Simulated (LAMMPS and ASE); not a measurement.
Interatomic potentials scored against PBE on 5 thermal frames of Ag (fcc), 32 atoms, from DFT MD at 300 K and 10 GPa (started from the crystal; by its diffusion the run was solid).

Reference: DFT, PBE, plane waves, the unnamed code's default PAW set, run with the unnamed code on a 2x2x2 k-point mesh shifted by half a step, whose own sampling error enters the misses (most for metals); rms force 0.41 eV/Å, static pressure 9.9 GPa, which carries the basis error of a finite cutoff. Potentials ran in LAMMPS and ASE. The MPtrj networks were trained on PBE and PBE+U, and their training set holds relaxations of crystals, many of these compositions among them. Potentials trained on another functional, or fitted to measurement, also carry the gap between that and the reference.

- SevenNet-l3i5: SevenNet-l3i5, trained on MPtrj
- fitted Lennard-Jones: Lennard-Jones 12-6 pair potential, with sigma and epsilon fitted to these very forces
- EMT: effective-medium theory as shipped with ASE
- EAM-type universal-3 set of Foiles, Baskes and Daw: classical MD, LAMMPS pair style eam, the elements' _u3.eam files (universal-3 set of Foiles, Baskes and Daw)
- MEAM library.meam-Ag: classical MD, LAMMPS pair style meam, file library.meam (library.meam-Ag)
- CHGNet r2SCAN: CHGNet transfer-learned on r2SCAN data
- SevenNet-0: SevenNet-0, trained on MPtrj
- CHGNet 0.3.0: CHGNet 0.3.0, trained on MPtrj (PBE and PBE+U)

Task: Which of these can stand in for the reference forces here, and which do worse than predicting no force at all?

Result: Best of all: SevenNet-l3i5, 6 % of the rms force. Best of those that run as cheap classical or fitted potentials: fitted Lennard-Jones, 9 %. Within 20 %: SevenNet-l3i5, fitted Lennard-Jones, EMT, EAM-type universal-3 set of Foiles, Baskes and Daw, SevenNet-0, CHGNet 0.3.0. Worse than zero force: none. All, as per cent of the rms force: SevenNet-l3i5 6, SevenNet-0 7, CHGNet 0.3.0 7, fitted Lennard-Jones 9, EMT 9, EAM-type universal-3 set of Foiles, Baskes and Daw 12, CHGNet r2SCAN 36, MEAM library.meam-Ag 37.

Caution: the potential MEAM library.meam-Ag is a first-neighbour MEAM set with a 4 Å cutoff, used here without a parameter file and away from the static properties it was fitted to.
